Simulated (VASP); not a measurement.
**PbSe: stress against strain**

PbSe (rock salt, Fm-3m, 29.429 Å³/atom and stress up to 0.09 GPa in the relaxed cell, cube axes along x, y and z) under an equal strain ε along x and y, with z held. r2SCAN in VASP (plane waves, PAW), 480 eV, 10×10×10 Γ-centred mesh, Gaussian smearing 0.05 eV; ions are relaxed, or left where forces stay under 0.02 eV/Å, within the symmetry of each cell. Stress is positive for a compressed cell.

Here s stands for strain and y for stress xx.

```csv
strain (%),stress xx (GPa)
-1.50,2.47
-1.00,1.62
-0.50,0.83
0.00,0.09
0.50,-0.60
1.00,-1.24
1.50,-1.84
3.00,?
```

Taking a straight line for y over the 7 complete rows: Means: s 0, y 0.190. About the means, the sum of products is -10.040 and the sum of squares of s is 7.0000; the slope is their ratio. Least squares gives y = 0.190 - 1.4343·s. Residuals (row less fit): 0.129, -0.004, -0.077, -0.100, -0.073, 0.004, 0.121; standard error 0.103 (degrees of freedom: 5). The slope gives the elastic constants C11 + C12 = 143 ± 4 GPa (± standard error of the fit, which holds the terms cut off).

Problem. What does the fit predict for y at s = 3.00, and how far is the calculated value from it?

Solution. y = 0.190 - 1.4343 × 3.0 = -4.113 GPa. The calculation gives -3.40 GPa, 0.713 GPa above the prediction (12.1 % of the range of y in the table). The row lies outside the fitted rows, so this is an extrapolation. From the scatter of the fitted rows alone, a prediction at this place has a standard error of 0.160 GPa, so the miss is 4.5 times that.

A polynomial of degree 2 through the 12 other runs of the series gives -3.34 there, so most of the miss is curvature that the fit leaves out. Spin-orbit coupling is left out, which can shift these values for the heavy elements here. Rows are the converged runs of the series near zero and its far end, less any whose ions stayed unrelaxed beside relaxed ones; series whose fitted rows scatter by over a few per cent of the range, as at a crossing or softening among them, aren't shown in this form. Most that stay on the fit to the last digits aren't either.
